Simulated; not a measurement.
A structure of CdI2 on CdI2 (CdI2 octahedral (1T); facing atoms over hollows or bridges) off equilibrium:

```
CELL_PARAMETERS angstrom
      4.24647     0.00000     0.00000
     -2.12323     3.67755     0.00000
      0.00000     0.00000    28.18000
ATOMIC_POSITIONS crystal
  I  0.66667 0.33333 0.31246
  Cd 0.00000 0.00000 0.37395
  I  0.33333 0.66667 0.43494
  I  0.83333 0.66667 0.56506
  Cd 0.50000 0.00000 0.62605
  I  0.16667 0.33333 0.68754
```

Level of theory: PBE+D3(BJ) (plane waves to 420 eV, PAW). Spin–orbit coupling is left out. Its k-point mesh 9×9×1, Fermi–Dirac width 0.01 eV. A dipole correction is on.

### Question
What forces act on the atoms (eV/Å, in the order given)?

### Answer
```csv
atom,Fx,Fy,Fz
I1,0.000,-0.003,-0.021
Cd2,0.000,-0.004,-0.028
I3,0.000,0.007,0.087
I4,0.000,0.007,-0.087
Cd5,0.000,-0.004,0.028
I6,0.000,-0.003,0.021
```
